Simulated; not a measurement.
A periodic model of amorphous Hf$_{20}$O$_{40}$:

```xyz
60
Lattice="9.4605 0.0000 0.0000 0.0000 9.4605 0.0000 0.0000 0.0000 9.4605" Properties=species:S:1:pos:R:3 pbc="T T T"
Hf     5.2653     1.0790     2.0071
Hf     3.0687     3.5712     0.4180
Hf     0.3501     1.1457     9.3816
Hf     3.5490     7.0333     1.6235
Hf     2.0224     0.6506     2.8363
Hf     1.1483     0.7535     6.2151
Hf     7.8084     0.7688     4.1950
Hf     4.4160     0.9159     5.4886
Hf     6.4689     9.2931     8.0626
Hf     3.0655     7.2639     5.0743
Hf     1.8963     7.3196     8.1469
Hf     3.5076     4.1396     6.5630
Hf     9.2310     4.1637     8.2203
Hf     4.2049     3.9571     3.4082
Hf     8.4834     7.0771     6.4517
Hf     5.5773     5.8416     8.5593
Hf     6.6060     6.7039     3.0206
Hf     6.7963     4.2831     5.3849
Hf     7.2961     3.7791     1.4969
Hf     0.1864     7.3407     2.1180
O      2.7761     6.1013     6.7778
O      5.3918     5.2167     6.5746
O      4.5530     6.8959     3.5544
O      6.8551     7.2608     7.7764
O      1.7255     7.3133     3.3235
O      2.6304     9.4076     4.7362
O      0.1992     2.1725     7.4820
O      8.2871     5.6724     2.0849
O      3.8525     6.9983     9.0114
O      7.9043     8.2526     2.9278
O      7.5966     2.5098     5.0224
O      3.0798     4.9109     1.8735
O      0.0844     6.3290     8.1256
O      8.1917     0.2050     8.8708
O      5.6422     1.2397     7.0024
O      4.3206     8.4059     6.1929
O      5.5983     6.3490     1.2199
O      8.0302     9.0735     5.9462
O      7.2102     1.8310     2.2979
O      5.5820     0.1323     0.3275
O      5.7166     0.4114     3.9414
O      1.5909     6.9976     0.7087
O      1.0006     7.8998     6.1524
O      2.7568     2.0742     6.3133
O      3.5780     9.0466     2.0265
O      8.9938     3.0374     0.5475
O      7.3954     6.3147     4.8746
O      0.5476     9.3346     1.6082
O      5.0702     3.0697     1.4135
O      1.5732     9.3938     8.1617
O      6.2387     4.5338     3.3324
O      1.8094     4.1544     8.4313
O      4.9022     3.1659     5.2234
O      4.3913     4.0631     8.4742
O      0.4240     1.0668     4.2231
O      3.5649     2.0252     3.2761
O      8.4190     4.7704     6.5034
O      2.1098     1.9082     1.0182
O      7.1587     4.5673     9.0941
O      3.0290     4.9331     4.6745
```

Level of theory: PBE, scalar-relativistic without spin-orbit coupling (plane waves to 420 eV, PAW).

The cell was made by melting and quenching with the CHGNet potential and then relaxed with DFT. O atoms were pushed apart under 1.9 Å during the dynamics, to hinder bonds among them. The hot cell started wider than the set density and was brought back towards it in steps. It is the lowest in DFT energy of 4 quenches. It is a model cell: composition and starting density were chosen by hand, and all elements were melted together. No dispersion term was used. Its density started from a set value of 8.26 and ended at 8.26 g/cm³. The quench (nominally 240 K/ps over its main leg) was far faster than any real one, so the model tends to hold more defects than a real film. Values belong to this one cell and scatter from quench to quench. The volume was held where the preparation left it, at a PBE pressure of -3.0 GPa (tension). Stress components on the final sampling reach 5.8 GPa.

Cut-offs for bonds: Hf-Hf 3.34 Å, Hf-O 2.70 Å, O-O 1.58 Å. Two cations that share two anions don't count as bonded, nor two that share one unless they lie closer than Hf-Hf 3.25 Å.

### Question
Give the coordination numbers, mean bond lengths and angles.

### Answer

* **Mean coordination of Hf by anions**: 6.05 (3 with 5, 13 with 6, 4 with 7)
* **Mean coordination of O**: 3.02 (5 with 2, 29 with 3, 6 with 4)
* **Mean Hf-O bond**: 2.142 Å (spread 0.127 Å, 121 counted)
* **Bond angle at Hf**: mean 103.2°, spread 29.0°
* **Bond angle at O**: mean 115.8°, spread 17.6°

### Question
List the pairs of like atoms that count as bonded by the rules above.

### Answer
There are none by these rules.

### Question
What Bader charges do the atoms carry, from a run on the zone centre alone?

### Answer
Means (range): Hf +2.61 e (+2.56 to +2.66), O -1.31 e (-1.35 to -1.23).
```json
[
 {"atom": "Hf1", "charge (e)": "+2.58"},
 {"atom": "Hf2", "charge (e)": "+2.56"},
 {"atom": "Hf3", "charge (e)": "+2.63"},
 {"atom": "Hf4", "charge (e)": "+2.62"},
 {"atom": "Hf5", "charge (e)": "+2.63"},
 {"atom": "Hf6", "charge (e)": "+2.64"},
 {"atom": "Hf7", "charge (e)": "+2.64"},
 {"atom": "Hf8", "charge (e)": "+2.61"},
 {"atom": "Hf9", "charge (e)": "+2.57"},
 {"atom": "Hf10", "charge (e)": "+2.63"},
 {"atom": "Hf11", "charge (e)": "+2.62"},
 {"atom": "Hf12", "charge (e)": "+2.63"},
 {"atom": "Hf13", "charge (e)": "+2.63"},
 {"atom": "Hf14", "charge (e)": "+2.58"},
 {"atom": "Hf15", "charge (e)": "+2.62"},
 {"atom": "Hf16", "charge (e)": "+2.66"},
 {"atom": "Hf17", "charge (e)": "+2.61"},
 {"atom": "Hf18", "charge (e)": "+2.61"},
 {"atom": "Hf19", "charge (e)": "+2.63"},
 {"atom": "Hf20", "charge (e)": "+2.58"},
 {"atom": "O21", "charge (e)": "-1.28"},
 {"atom": "O22", "charge (e)": "-1.29"},
 {"atom": "O23", "charge (e)": "-1.34"},
 {"atom": "O24", "charge (e)": "-1.31"},
 {"atom": "O25", "charge (e)": "-1.29"},
 {"atom": "O26", "charge (e)": "-1.33"},
 {"atom": "O27", "charge (e)": "-1.30"},
 {"atom": "O28", "charge (e)": "-1.33"},
 {"atom": "O29", "charge (e)": "-1.30"},
 {"atom": "O30", "charge (e)": "-1.33"},
 {"atom": "O31", "charge (e)": "-1.23"},
 {"atom": "O32", "charge (e)": "-1.31"},
 {"atom": "O33", "charge (e)": "-1.30"},
 {"atom": "O34", "charge (e)": "-1.25"},
 {"atom": "O35", "charge (e)": "-1.25"},
 {"atom": "O36", "charge (e)": "-1.27"},
 {"atom": "O37", "charge (e)": "-1.34"},
 {"atom": "O38", "charge (e)": "-1.34"},
 {"atom": "O39", "charge (e)": "-1.31"},
 {"atom": "O40", "charge (e)": "-1.25"},
 {"atom": "O41", "charge (e)": "-1.33"},
 {"atom": "O42", "charge (e)": "-1.30"},
 {"atom": "O43", "charge (e)": "-1.35"},
 {"atom": "O44", "charge (e)": "-1.32"},
 {"atom": "O45", "charge (e)": "-1.30"},
 {"atom": "O46", "charge (e)": "-1.32"},
 {"atom": "O47", "charge (e)": "-1.30"},
 {"atom": "O48", "charge (e)": "-1.31"},
 {"atom": "O49", "charge (e)": "-1.34"},
 {"atom": "O50", "charge (e)": "-1.32"},
 {"atom": "O51", "charge (e)": "-1.35"},
 {"atom": "O52", "charge (e)": "-1.31"},
 {"atom": "O53", "charge (e)": "-1.33"},
 {"atom": "O54", "charge (e)": "-1.29"},
 {"atom": "O55", "charge (e)": "-1.34"},
 {"atom": "O56", "charge (e)": "-1.33"},
 {"atom": "O57", "charge (e)": "-1.30"},
 {"atom": "O58", "charge (e)": "-1.34"},
 {"atom": "O59", "charge (e)": "-1.30"},
 {"atom": "O60", "charge (e)": "-1.28"}
]
```
